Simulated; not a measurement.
Base system: AlSb in the zinc blende structure (space group F-43m, No. 216; a = 6.1772 Å). Axes: x, y, z lie along the cube axes.

Calculations: r2SCAN, no spin-orbit coupling.

Base values:

| Item | Result |
|---|---|
| Valley order | a point along ⟨100⟩, about 0.9 Å⁻¹ from Γ 1.51 eV; L along ⟨111⟩ 1.69 eV; Γ 2.03 eV |
| Pressure | 0.00 GPa |

One thing is altered: the cell is stretched by 0.85 % along x with no lateral relaxation; the atoms relax in the strained cell.

Problem. What does the calculation give for the valley order, pressure and energy relative to the base after the change?

Solution. The valley order (the lowest conduction-band minima on the path, energy above the VBM, named in the base's zone) goes from a point along ⟨100⟩, about 0.9 Å⁻¹ from Γ 1.51 eV; L along ⟨111⟩ 1.69 eV; Γ 2.03 eV to a point along [001], about 0.9 Å⁻¹ from Γ 1.48 eV; a point along [100], about 0.9 Å⁻¹ from Γ 1.54 eV; L along [1-11] 1.65 eV; Γ 1.95 eV; the pressure (mean of the normal stresses, compression positive) goes from zero to -0.46 GPa; the energy goes up by 0.6 meV/atom.

With Sb present, leaving out spin-orbit coupling can change the band edges. The levels and masses belong to the bands next to the band gap. Whether these cells are dynamically stable was not tested.
